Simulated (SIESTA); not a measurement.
SIESTA run on CaBr2 (Pnnm, 6 atoms in the cell): self-consistent single point

Method of the run: LDA PW92, numerical atomic orbitals TZP, PseudoDojo LDA standard norm-conserving potentials (rewritten from UPF to PSML) in SIESTA.

Input as run:

```
# files in the folder: Ca.psml Br.psml (PseudoDojo LDA standard)
SystemName  CaBr2
SystemLabel CaBr2

NumberOfAtoms                6
NumberOfSpecies              2
%block ChemicalSpeciesLabel
  1 20 Ca
  2 35 Br
%endblock ChemicalSpeciesLabel
LatticeConstant              1.0 Ang
%block LatticeVectors
     6.688245000    0.000000000    0.000000000
     0.000000000    6.940058000    0.000000000
     0.000000000    0.000000000    4.387599000
%endblock LatticeVectors
AtomicCoordinatesFormat      Bohr
%block AtomicCoordinatesAndAtomicSpecies
     0.000000000    0.000000000    0.000000000  1
     6.319475652    6.557404455    4.145680227  1
     3.481399137    4.294706473    0.000000000  2
     9.157552168    8.820102436    0.000000000  2
     9.800874789    2.262697981    4.145680227  2
     2.838076515   10.852110928    4.145680227  2
%endblock AtomicCoordinatesAndAtomicSpecies

XC.functional                LDA
XC.authors                   PW92
PAO.BasisSize                TZP
PAO.EnergyShift              0.01 Ry
MeshCutoff                   300 Ry
%block kgrid.MonkhorstPack
    4   0   0  0.0
    0   4   0  0.0
    0   0   6  0.0
%endblock kgrid.MonkhorstPack
OccupationFunction           FD
ElectronicTemperature        10 K

MaxSCFIterations             150
SCF.Mixer.Method             Pulay
SCF.Mixer.Weight             0.2
SCF.Mixer.History            6
SCF.DM.Tolerance             1.0E-04
Diag.ParallelOverK           true
WriteForces                  true
```

Output (repeated stretches shortened):

```
reinit: Reading from file input.fdf

reinit: System Name: CaBr2
reinit: System Label: CaBr2

coor:   Atomic-coordinates input format  =     Cartesian coordinates
coor:                                            (in Bohr units)

siesta: Atomic coordinates (Bohr) and species
siesta:      0.00000   0.00000   0.00000  1        1
siesta:      6.31948   6.55740   4.14568  1        2
siesta:      3.48140   4.29471   0.00000  2        3
siesta:      9.15755   8.82010   0.00000  2        4
siesta:      9.80087   2.26270   4.14568  2        5
siesta:      2.83808  10.85211   4.14568  2        6

siesta: System type = bulk

initatomlists: Number of atoms, orbitals, and projectors:      6    88   108

siesta: ******************** Simulation parameters ****************************
redata: Spin configuration                          = none
redata: Time-Reversal Symmetry                      = T
redata: Number of Atomic Species                    =        2
redata: Mesh Cutoff                                 =   300.0000 Ry
redata: Net charge of the system                    =     0.0000 |e|
redata: Min. number of SCF Iter                     =        0
redata: Max. number of SCF Iter                     =      150
redata: SCF convergence failure will abort job
redata: SCF mix quantity                            = Hamiltonian
redata: Mix DM or H after convergence               =   F
redata: Recompute H after scf cycle                 =   F
redata: Mix DM in first SCF step                    =   T
redata: No kicks to SCF
redata: DM Mixing Weight for Kicks                  =     0.5000
redata: Require Harris convergence for SCF          =   F
redata: Harris energy tolerance for SCF             =     0.000100 eV
redata: Require DM convergence for SCF              =   T
redata: DM tolerance for SCF                        =     0.000100
redata: Require EDM convergence for SCF             =   F
redata: EDM tolerance for SCF                       =     0.001000 eV
redata: Require H convergence for SCF               =   T
redata: Hamiltonian tolerance for SCF               =     0.001000 eV
redata: Require (free) Energy convergence for SCF   =   F
redata: (free) Energy tolerance for SCF             =     0.000100 eV
redata: Using DFT-D3 dispersion                     =   F
redata: Using Saved Data (generic)                  =   F
redata: Method of Calculation                       = Diagonalization
redata: Electronic Temperature                      =    10.0000 K
redata: Number of TDED substeps                     =        3
redata: Dynamics option                             = Single-point calculation
redata: Save all siesta data in one NC              =   F
redata: ***********************************************************************

%block SCF.Mixers
  Pulay
%endblock SCF.Mixers

%block SCF.Mixer.Pulay
  # Mixing method
  method pulay
  variant stable

  # Mixing options
  weight 0.2000
  weight.linear 0.2000
  history 6
%endblock SCF.Mixer.Pulay

DM_history_depth set to one: no extrapolation allowed by default for geometry relaxation
Size of DM history Fstack: 1
Total number of electrons:    48.000000
Total ionic charge:    48.000000

* ProcessorY, Blocksize:    1  64

* Orbital distribution balance (max,min):    88    88

k-point displ. along   1 input, could be:     0.00    0.50
k-point displ. along   2 input, could be:     0.00    0.50
k-point displ. along   3 input, could be:     0.00    0.50
 Kpoints in:           64 . Kpoints trimmed:           60

siesta: k-grid: Number of k-points = 60
siesta: k-points from Monkhorst-Pack grid
siesta: k-cutoff (effective) =    13.163 Ang
siesta: k-point supercell and displacements
siesta: k-grid:     4     0     0      0.000
siesta: k-grid:     0     4     0      0.000
siesta: k-grid:     0     0     6      0.000

diag: Algorithm                                     = D&C
diag: Parallel over k                               =   F
diag: Use parallel 2D distribution                  =   F
diag: Parallel block-size                           = 64
diag: Parallel distribution                         =     1 x     1
diag: Used triangular part                          = Lower
diag: Absolute tolerance                            =  0.100E-15
diag: Orthogonalization factor                      =  0.100E-05
diag: Memory factor                                 =  1.0000

superc: Internal auxiliary supercell:     3 x     3 x     5  =      45
superc: Number of atoms, orbitals, and projectors:    270   3960   4860

                        Single-point calculation

superc: Internal auxiliary supercell:     3 x     3 x     5  =      45
superc: Number of atoms, orbitals, and projectors:    270   3960   4860

outcell: Unit cell vectors (Ang):
        6.688245    0.000000    0.000000
        0.000000    6.940058    0.000000
        0.000000    0.000000    4.387599

outcell: Cell vector modules (Ang)   :    6.688245    6.940058    4.387599
outcell: Cell angles (23,13,12) (deg):     90.0000     90.0000     90.0000
outcell: Cell volume (Ang**3)        :    203.6583
new_DM -- step:     1
Initializing Density Matrix...

Attempting to read DM from file... Failed...
DM filled with atomic data:

InitMesh: MESH = 72 x 80 x 48 = 276480
InitMesh: Mesh cutoff (required, used) =   300.000   320.289 Ry

stepf: Fermi-Dirac step function

        iscf     Eharris(eV)        E_KS(eV)     FreeEng(eV)     dDmax    Ef(eV) dHmax(eV)
   scf:    1    -3831.626991    -3828.263963    -3828.263963  1.501307 -4.008259  3.700072
   scf:    2    -3828.547309    -3828.410209    -3828.410209  0.028445 -4.566522  2.713321
   scf:    3    -3828.644443    -3828.547376    -3828.547376  0.065559 -5.889144  0.436686
   scf:    4    -3828.556558    -3828.552886    -3828.552886  0.019927 -6.218828  0.041951
   scf:    5    -3828.553009    -3828.552954    -3828.552954  0.001537 -6.192626  0.005411
   scf:    6    -3828.552973    -3828.552964    -3828.552964  0.000889 -6.197031  0.007037
   scf:    7    -3828.552970    -3828.552967    -3828.552967  0.000802 -6.192665  0.000773
   scf:    8    -3828.552968    -3828.552968    -3828.552968  0.000019 -6.192660  0.000903

SCF Convergence by DM+H criterion
max |DM_out - DM_in|         :     0.0000193050
max |H_out - H_in|      (eV) :     0.0009031951
SCF cycle converged after 8 iterations

Using DM_out to compute the final energy and forces

siesta: E_KS(eV) =            -3828.5530

siesta: E_KS - E_eggbox =     -3828.5530

siesta: Atomic forces (eV/Ang):
     1   -0.000000    0.000000    0.000000
     2   -0.000000   -0.000000   -0.000000
     3   -0.004759    0.086582   -0.000000
     4    0.004759   -0.086582   -0.000000
     5   -0.004759   -0.086582   -0.000000
     6    0.004759    0.086582   -0.000000
   Tot   -0.000000   -0.000000   -0.000000
   Max    0.086582
   Res    0.040877    sqrt( Sum f_i^2 / 3N )
   Max    0.086582    constrained

Stress tensor Voigt[x,y,z,yz,xz,xy] (kbar):       26.48       22.61       17.65       -0.00        0.00       -0.00
(Free)E + p*V (eV/cell)    -3831.3806
Target enthalpy (eV/cell)    -3828.5530

siesta: Program's energy decomposition (eV):
siesta: Ebs     =      -868.820839
siesta: Eions   =      6242.632929
siesta: Ena     =      1713.123962
siesta: Ekin    =      1192.613701
siesta: Enl     =       430.277464
siesta: Eso     =         0.000000
siesta: Edftu   =         0.000000
siesta: DEna    =        36.685072
siesta: DUscf   =         0.994262
siesta: DUext   =         0.000000
siesta: Ex      =      -855.145370
siesta: Ec      =      -104.469130
siesta: Exc     =      -959.614500
siesta: Eharris =     -3828.552968
siesta: Etot    =     -3828.552968
siesta: FreeEng =     -3828.552968

siesta: Atomic forces (eV/Ang):
siesta:      1   -0.000000    0.000000    0.000000
siesta:      2   -0.000000   -0.000000   -0.000000
siesta:      3   -0.004759    0.086582   -0.000000
siesta:      4    0.004759   -0.086582   -0.000000
siesta:      5   -0.004759   -0.086582   -0.000000
siesta:      6    0.004759    0.086582   -0.000000
siesta: ----------------------------------------
siesta:    Tot   -0.000000   -0.000000   -0.000000

siesta: Stress tensor (static) (eV/Ang**3):
siesta:     0.016528   -0.000000    0.000000
siesta:    -0.000000    0.014110   -0.000000
siesta:     0.000000   -0.000000    0.011014

siesta: Cell volume =        203.658341 Ang**3

siesta: Pressure (static):
siesta:                Solid            Molecule  Units
siesta:          -0.00015122         -0.00015448  Ry/Bohr**3
siesta:          -0.01388406         -0.01418351  eV/Ang**3
siesta:         -22.24471083        -22.72449339  kBar
```

The run converged in 8 iterations.

The starting cell comes from a database of computed structures (which also holds hypothetical and non-ambient phases and stackings), without a prior relaxation at this level. Its lattice was rescaled by up to half a per cent. Values carry the incompleteness of an atom-centred basis.
